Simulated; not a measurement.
Consider WSe₂ in the 2H-MoS2 type structure (space group P6_3/mmc, No. 194; a = 3.300 Å, c = 13.151 Å; layered, stacked along the Cartesian z axis). Axes: x lies along a and z along c of the hexagonal cell.

All numbers come from r2SCAN+rVV10, scalar-relativistic without spin-orbit coupling.

For the base:

| Item | Value |
|---|---|
| Valence-band top at Γ | 0.00, -1.06, -1.29 eV |
| Hole mass | 0.96 mₑ along c, 0.77 mₑ across (at Γ) |
| Band gap | 1.12 eV |
| Gap character | indirect, Γ → a k-mesh point about halfway from Γ to K |

The change: biaxial strain −0.44 %, plane normal [001], relaxed out of plane (Cartesian); in-plane vectors clamped, the third vector and the atoms free.

Task: Predict the new valence-band top at Γ, hole mass, band gap and gap character.

Result: The valence-band top at Γ (three highest levels, from the VBM) goes from 0.00, -1.06, -1.29 eV to 0.00, -1.08, -1.30 eV; the hole mass becomes 0.92 mₑ out of plane, 0.82 mₑ in plane (at Γ) (base: 0.96 mₑ along c, 0.77 mₑ across (at Γ)); the band gap rises by 0.014 eV, from 1.12 eV to 1.14 eV; the gap character stays indirect, from Γ to the same k-mesh point about halfway from Γ to K.

With W present, leaving out spin-orbit coupling can change the band edges. Masses are band curvatures over ±0.01 Å⁻¹ around the edge. Whether these cells are dynamically stable was not tested.
